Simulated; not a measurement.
Adsorption energy and surface dipole of Cl on the 1x1 (001) surface of tetragonal WSi2 (cut with top plane Si), one in a 2x2 cell, started at the site 'top Si', worked from the runs' numbers; total energies count from the potentials' own zero.

All values below come from r2SCAN, at the PBE geometry (plane waves to 500 eV, PAW).

Slab: 25 atoms, 6.4 Å thick at the start under the adsorbate (thin: gaps and levels are the slab's own); k 5x5x1, smearing 0.1 eV, dipole-corrected; single point; on the structure that PBE left under its start's symmetry; no spin, no spin-orbit, no U, no dispersion correction. At the end it is bonded to Si. In PBE it is, or lies within 0.03 eV of, the lowest of the starts that converged; the order may differ at this level.

```json
[
 {"quantity": "slab with the adsorbate", "value": "-94483.205 eV"},
 {"quantity": "clean slab, same cell and mesh", "value": "-93397.321 eV"},
 {"quantity": "reference, ½ Cl2(g)", "value": "-1083.517 eV"},
 {"quantity": "area of the cell", "value": "41.71 Å²"},
 {"quantity": "change of the step from the bottom to the top vacuum level", "value": "0.501 eV"}
]
```

### Question
What is the adsorption energy against this reference?

### Answer
E(slab + adsorbate) − E(slab) − E(reference) = -2.37 eV, so in this state the adsorbate is more stable than in the reference, at a coverage of 2.40 a nm².

### Question
What dipole does adsorption add to the slab along the outward normal (Helmholtz relation, ε₀ = 0.005526 e/(V·Å))?

### Answer
p = −ε₀·A·ΔV = -0.116 e·Å = -0.55 D; its negative end points to the vacuum, which raises the vacuum level.
